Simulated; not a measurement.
A relaxation of the atoms of TaCu₃Te₄ (cubic P-43m, lowered to R3m at the start by moving the Ta atom; 8 atoms in the cell) with the program.

Method: LDA (PW92), default PAW files made with PBE (plane waves).

The change in words: one atom moved by 0.15 angstrom; relax: default → atoms; relax.f_tol: default → 0.001 eV/Å. Reference geometry:
```
CELL_PARAMETERS angstrom
      5.94193     0.00000     0.00000
      0.00000     5.94193     0.00000
      0.00000     0.00000     5.94193
ATOMIC_POSITIONS crystal
  Ta 0.00000 0.00000 0.00000
  Cu 0.00000 0.50000 0.00000
  Cu 0.50000 0.00000 0.00000
  Cu 0.00000 0.00000 0.50000
  Te 0.25648 0.74352 0.74352
  Te 0.74352 0.74352 0.25648
  Te 0.74352 0.25648 0.74352
  Te 0.25648 0.25648 0.25648
```

Reference input (self-consistent single point, DFT, LDA (PW92), plane waves, default PAW files made with PBE): basis.ecutwfc = 420 eV; kpoints.mp_grid.grid = 4 4 4; hamiltonian.xc = lda; hamiltonian.pseudopotentials = {kind: paw} (the program's default PAW files); scf.occupations.method = fixed. This run's input differs from it in these lines:

```diff
@@ -7,3 +7,3 @@
   atoms:
-    - { symbol: Ta, position_ang: [0.000000, 0.000000, 0.000000] }
+    - { symbol: Ta, position_ang: [0.086604, 0.086604, 0.086604] }
     - { symbol: Cu, position_ang: [0.000000, 2.970966, 0.000000] }
@@ -24,2 +24,4 @@
   occupations: { method: fixed }
+relax:
+  f_tol: 0.001
 output:
```

The program printed (abridged):

```
   [... SCF lines of the steps left out ...]
relax step   1: F+E_penalty+E_count = -56659.83979955 eV  Δ(F+E_penalty+E_count) = +0.000e0 eV  max|allowed force component| = 1.715e0 eV/Å  Δτ_max = 0.0000 Å  (8 SCF iters, dr2 threshold 1.00e-7 eV, accepted)
relax step   2: F+E_penalty+E_count = -56659.93136110 eV  Δ(F+E_penalty+E_count) = -9.156e-2 eV  max|allowed force component| = 9.914e-1 eV/Å  Δτ_max = 0.1948 Å  (6 SCF iters, dr2 threshold 1.00e-4 eV, accepted)
   [... lines left out ...]
relax step   5: F+E_penalty+E_count = -56660.05293006 eV  Δ(F+E_penalty+E_count) = -2.520e-4 eV  max|allowed force component| = 9.311e-3 eV/Å  Δτ_max = 0.0025 Å  (6 SCF iters, dr2 threshold 4.76e-8 eV, accepted)
relax step   6: F+E_penalty+E_count = -56660.05298387 eV  Δ(F+E_penalty+E_count) = -5.381e-5 eV  max|allowed force component| = 1.490e-4 eV/Å  Δτ_max = 0.0021 Å  (6 SCF iters, dr2 threshold 5.42e-9 eV, accepted)
relax step   7: F+E_penalty+E_count = -56660.05298388 eV  Δ(F+E_penalty+E_count) = -1.201e-9 eV  max|allowed force component| = 1.471e-4 eV/Å  Δτ_max = 0.0000 Å  (2 SCF iters, accepted)
the relaxation is at rest under the 6 symmetry operations that the run kept from its start: a minimum is not shown …
Stability not checked: this state was not tested for a lower state beside it, because too few of the mixer's solves of this state at the end of the SCF gave a …
Free energy (F): -56660.052984 eV
Internal energy: -56660.052984 eV  (E = F + TS)
E sigma→0 (E₀):  -56660.052984 eV
Fermi energy:    9.010249 eV
--- Forces (eV/Å), atoms counted from 1 ---
  atom   1  Ta    -0.00005127    -0.00005127    -0.00005127
  atom   2  Cu     0.00014817    -0.00010119     0.00014817
   [... lines left out ...]
    - { symbol: Te, position: [0.25706542414937095, 0.7465778239263533, 0.7465778239263533] }
    - { symbol: Te, position: [0.7465778239263533, 0.7465778239263533, 0.25706542414937095] }
    - { symbol: Te, position: [0.7465778239263533, 0.25706542414937095, 0.7465778239263533] }
    - { symbol: Te, position: [0.25706870955502353, 0.25706870955502353, 0.25706870955502353] }
```

The run converged. 

Summary of the result:
```
Quantity                                                   Value
------------------------------------------------  --------------
Free energy E − TS (on the zero of these files)   -56660.0530 eV
Top of the valence band (on the code's own zero)         9.01 eV
Gap on the k-point mesh                                  1.13 eV
Pressure                                               -2.76 GPa
Relaxation steps                                               7
```

The starting cell comes from a database of computed structures (which also holds hypothetical and non-ambient phases and stackings), without a prior relaxation at this level. Its lattice was rescaled by up to half a per cent. For this run, on top of that: one atom moved by 0.15 angstrom. Spin-orbit coupling is off. The relaxation keeps the symmetry of its start, so its end need not be a minimum. The program's pressure includes its estimate of the finite-basis (Pulay) stress.

Cost on one core of a shared machine: roughly 90 s.

Keys are those of the program.
